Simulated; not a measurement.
**How the band gap of ZrSeS (P3m1, No. 156, 3 atoms in the cell; start mp-1215215) moves with the method**

No measured value is used here.

```tsv
level (code)	value (eV)	cell (Å³/atom)
LDA	0.25	22.32
PBEsol+SOC	0.24 (indirect)	23.08
r²SCAN+SOC	0.61 (indirect)	23.08
r²SCAN+rVV10	0.91	24.23
dielectric-dependent PBEsol hybrid	[?]	23.08
HSE06+SOC	0.96 (indirect)	23.08
PBE0	[?]	23.08
r²SCAN0	1.95	23.08
```

Question: Some entries are withheld; supply them.

Answer: 
- dielectric-dependent PBEsol hybrid, value (eV): 0.72
- PBE0, value (eV): 1.72

Computed values are for a static lattice. Levels without +SOC have no spin–orbit coupling; where heavier elements are present it shifts gaps, mostly down, and can invert bands.  The dielectric-dependent PBEsol hybrid took an exact-exchange fraction of 0.076 (1/ε∞ as computed). Values are at the PBE-D3(BJ) cell; LDA at the level's own equilibrium cell; r²SCAN+rVV10 at the level's own relaxed cell. Cutoffs and k meshes differ between the levels. The program's density-functional and Hartree–Fock values are scalar-relativistic unless marked +SOC, with PAW data made under PBE.

A start named mp-… is a Materials Project structure, which need not be a measured phase.
